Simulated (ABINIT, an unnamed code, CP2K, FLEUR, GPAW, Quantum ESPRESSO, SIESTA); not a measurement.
**Code comparison for ZrCl3 (P6_3/mcm, 8 atoms in the cell)**

Self-consistent single point.

```yaml
crystal:
  lattice:
    - [6.53576, 0.00000, 0.00000]
    - [-3.26788, 5.66013, 0.00000]
    - [0.00000, 0.00000, 6.04864]
  atoms:
    - { symbol: Zr, position: [0.00000, 0.00000, 0.50000] }
    - { symbol: Zr, position: [0.00000, 0.00000, 0.00000] }
    - { symbol: Cl, position: [0.68589, 0.00000, 0.75000] }
    - { symbol: Cl, position: [0.31411, 0.00000, 0.25000] }
    - { symbol: Cl, position: [0.68589, 0.68589, 0.25000] }
    - { symbol: Cl, position: [0.31411, 0.31411, 0.75000] }
    - { symbol: Cl, position: [0.00000, 0.68589, 0.75000] }
    - { symbol: Cl, position: [0.00000, 0.31411, 0.25000] }
```

All programs got the same cell, k-point mesh and kind of occupations (in the unnamed code's words: kpoints.mp_grid.grid = 5 5 5; scf.occupations.method = gaussian; scf.occupations.width = 0.1 eV); potentials, basis and cutoffs are each program's usual ones.

| code | model | pressure (GPa) | largest force (eV/Å) | gap on the mesh (eV) | k-points | cutoff |
|---|---|---|---|---|---|---|
| ABINIT | LDA (PW92), norm-conserving pseudopotentials (PseudoDojo nc-sr-04 LDA standard) | -3.10 | 0.461 | 0.426 | 15 | 70 Ry |
| Quantum ESPRESSO | LDA (PW92), PseudoDojo standard norm-conserving (LDA) pseudopotentials | -3.10 | 0.461 | 0.426 | 15 | 70 Ry |
| unnamed code | LDA (PW92), PAW files made with PBE | -3.13 | 0.466 | 0.437 | 15 | default |
| CP2K | LDA (Pade form), GPW, DZVP-MOLOPT-SR-GTH basis, GTH-PADE potentials (GTH_POTENTIALS) | -3.56 | 0.476 | 0.489 | 63 | grid 500 Ry |
| FLEUR | LDA (Vosko-Wilk-Nusair), all-electron FLAPW (FLEUR), scalar-relativistic valence | – | 0.461 | 0.428 | 15 | Kmax 4.5 1/bohr |
| GPAW | LDA (Perdew-Wang 92), GPAW PAW datasets LDA (gpaw-data 1.0.1) | -3.64 | 0.522 | – | 15 | 550 eV |
| SIESTA | LDA PW92, numerical atomic orbitals TZP, PseudoDojo LDA standard norm-conserving potentials (rewritten from UPF to PSML) | -5.22 | 0.416 | 0.497 | 63 | grid 350 Ry |

A dash marks a value that a program does not give, or that is left out as unsure.

No gap is tabulated for GPAW: it is not read from that output, or partly filled or unconverged empty levels leave it unsure.

The gaps on the mesh are not real gaps. The 5 5 5 mesh misses the plane kz = 1/2, where the 6_3 screw axis makes the bands meet in pairs. With 66 electrons in the cell, 33 bands would have to be filled, an odd number, so this undimerised structure without spin polarisation is a metal, and a mesh that holds that plane would show it.

The spread over the programs that give each value: pressure within 2.12 GPa; largest force within 0.106 eV/Å; gap on the mesh within 0.071 eV.

The starting cell comes from a database of computed structures (which also holds hypothetical and non-ambient phases and stackings), without a prior relaxation at this level. On the unnamed code's run: In the base run, with a pressure of about -3 GPa the cell is away from its equilibrium volume at this level.

Q: Why do the programs differ, and what cannot be compared?

A: Differences of this kind can come from the potentials, where these differ, and from what each basis and cutoff leave unconverged. The zero of total energies and Fermi levels follows the potentials and each program's conventions, so they are not compared here. CP2K and SIESTA use small atom-centred bases, whose incompleteness enters pressures, forces and empty levels differently from a plane-wave cutoff. FLEUR treats all electrons, but the usual bases taken here (sphere radii, linearisation, local orbitals, empty states) were not tested for convergence, so the values are no reference for the others. The unnamed code's pressure is given at a fixed set of plane waves, as the other plane-wave codes print theirs. The programs reduce the same mesh by symmetry to different extents, which changes the work and not the result. In the pressure, SIESTA (by 2.10) lies more than 1 GPa from the median of the plane-wave programs.

The unnamed code is a program for electronic structure.

Keys are those of the unnamed code.
